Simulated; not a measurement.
Starting geometry of a relaxation of a model of amorphous Zr20O43Lu2, as a machine-learned potential (CHGNet) left it. It is a model cell: composition and starting density were chosen by hand, and all elements were melted together.

```xyz
65
Lattice="9.4417 0.0000 0.0000 0.0000 9.4417 0.0000 0.0000 0.0000 9.4417" Properties=species:S:1:pos:R:3 pbc="T T T"
Zr     4.0768     9.2248     8.5387
Zr     4.4556     0.4906     2.8065
Zr     7.9396     9.1199     3.3295
Zr     7.6359     1.3721     0.3099
Zr     2.8048     1.9160     5.7528
Zr     8.6501     6.3182     4.9536
Zr     5.2670     7.1810     5.4179
Zr     7.4036     7.2281     8.6280
Zr     0.3444     3.6459     7.8099
Zr     6.6606     4.4176     7.1273
Zr     6.3131     1.1874     6.6015
Zr     7.9368     4.8923     1.6227
Zr     1.3738     1.7749     1.6231
Zr     4.2952     2.7869     0.2527
Zr     2.1429     4.7295     2.8953
Zr     4.6180     6.8474     1.4748
Zr     2.0979     7.7923     4.2754
Zr     1.4438     6.8309     0.3240
Zr     3.2998     5.3546     7.3959
Zr     0.5073     9.2330     7.2709
O      2.5178     3.5653     1.1966
O      0.5415     1.9654     6.3923
O      7.7318     0.8512     4.9322
O      2.3801     3.5558     7.1073
O      4.6659     1.3889     4.6842
O      3.1785     6.8629     5.9586
O      8.7732     4.4725     6.1672
O      4.3532     5.2060     2.7507
O      4.7916     2.4365     2.1780
O      6.9860     7.4350     4.2068
O      4.1986     1.6046     7.2232
O      0.0394     7.6334     6.2997
O      7.4586     2.5881     7.8262
O      9.2238     7.9319     9.2576
O      3.4369     6.2130     9.3163
O      2.9110     1.3370     0.1152
O      0.1878     2.2111     9.2856
O      7.7905     0.0045     7.8271
O      7.9613     5.1387     8.7392
O      6.5686     3.0263     5.5434
O      6.4405     0.1186     2.0600
O      7.0319     6.4955     6.6713
O      2.1182     8.5039     8.3349
O      7.2090     3.0922     1.2176
O      5.0090     5.0986     5.8366
O      8.9874     0.7278     1.8512
O      0.6431     3.0760     3.0818
O      1.3051     5.4892     8.1909
O      1.1825     5.8016     4.4289
O      4.2940     7.9667     3.7285
O      5.4941     7.7060     8.9205
O      0.4227     5.4054     1.4809
O      5.6305     1.2023     9.1152
O      4.9634     4.2668     8.3526
O      0.0939     7.8996     3.6246
O      6.7541     6.4902     1.2762
O      1.9920     9.4232     5.6451
O      3.9674     8.7343     1.1524
O      2.3513     0.5242     2.9665
O      3.0178     3.4548     4.3761
O      7.7132     4.6968     3.6803
O      2.4043     6.8477     2.2318
O      5.2590     8.7927     6.6096
Lu     8.6798     2.8625     4.7260
Lu     5.1230     3.6306     4.0025
```

These are PBE, scalar-relativistic without spin-orbit coupling (plane waves to 420 eV, PAW) values and carry that method's errors. Sampling: the zone centre alone; Fermi-Dirac width 0.02 eV; no spin polarisation. The cell may change its shape at fixed volume.

Cut-offs for bonds: Zr-Zr 3.41 Å, Zr-O 2.62 Å, Zr-Lu 3.76 Å, O-O 1.58 Å, O-Lu 2.78 Å, Lu-Lu 4.11 Å. Two cations that share two anions don't count as bonded, nor two that share one unless they lie closer than Zr-Zr 3.32 Å, Zr-Lu 3.66 Å, Lu-Lu 4.00 Å.

Q: What does the relaxation do?

A: The energy falls by 27 meV/atom in 21 steps, and the largest force component goes from 0.52 to 0.029 eV/Å. The run converged. Stress components of up to 1.6 GPa stay. Mean coordination at one set of cut-offs (metal atoms count anions alone where O, N, F or Cl are present): Zr 6.35 to 6.30, O 3.23 to 3.21, Lu 6.00 to 6.00.

Q: Which 6 atoms move most, and how (Å, apart from the cell's own change and a common shift)?

A: 
```tsv
atom	dx	dy	dz
O38	0.64	0.57	0.58
O37	-0.32	0.76	0.32
O44	0.00	-0.04	0.84
Zr14	-0.43	-0.23	-0.59
O32	-0.46	-0.08	0.42
O29	0.01	-0.26	-0.56
```
